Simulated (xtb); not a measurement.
xtb 6.7.1, GFN2-xTB: Zr(OH)2(OSiH3)(Cp) ([OH][Zr+]([OH])[O][SiH3].c1cc[cH-]c1), 20 atoms. The geometry is a generated start, not checked to be a minimum at this level.

```yaml
run_flags: --grad
method: GFN2-xTB
"--acc": 1 (default)
"--etemp (K)": 300 (default)
basis_functions: 62
valence_electrons: 56
```

```xyz
20

Zr     0.0106     0.4150     0.0957
O     -0.4607     2.0685    -0.6859
H      0.2161     2.5716    -1.1522
O      1.0437     0.9298     1.5857
H      1.7078     1.6263     1.5203
O      1.3470    -0.1861    -1.1656
Si     2.7788     0.5146    -1.2546
H      2.6597     2.0145    -1.1250
H      3.3596     0.2059    -2.5688
H      3.6743     0.0314    -0.1769
C     -1.6059    -0.6330     1.6349
C     -0.8334    -1.6918     1.0961
C     -1.1126    -1.7746    -0.2896
C     -2.0484    -0.7612    -0.6101
C     -2.3552    -0.0561     0.5807
H     -1.7007    -0.3885     2.6874
H     -0.2442    -2.4015     1.6688
H     -0.7704    -2.5562    -0.9612
H     -2.5457    -0.6338    -1.5660
H     -3.1205     0.7053     0.6863
```

Charge 0 and multiplicity 1 are set for this test and not shown to be the ground state.

One run each on 1 thread. Values of broydamp tried: 0.02, 0.05, 0.1, 0.2, 0.4 (default), 0.6, 0.8, 1.

Problem. Which value of broydamp needs the fewest SCC iterations, and what happens away from it?

Solution. Fewest SCC iterations, within one of each other: 0.4 (default) with 13, 0.6 with 14. The count rises to 24 at 0.02. All converge to one solution.

```tsv
broydamp	SCC iterations	end
0.02	24	same solution
0.05	20	same solution
0.1	17	same solution
0.2	15	same solution
0.4 (default)	13	same solution
0.6	14	same solution
0.8	15	same solution
1	17	same solution
```
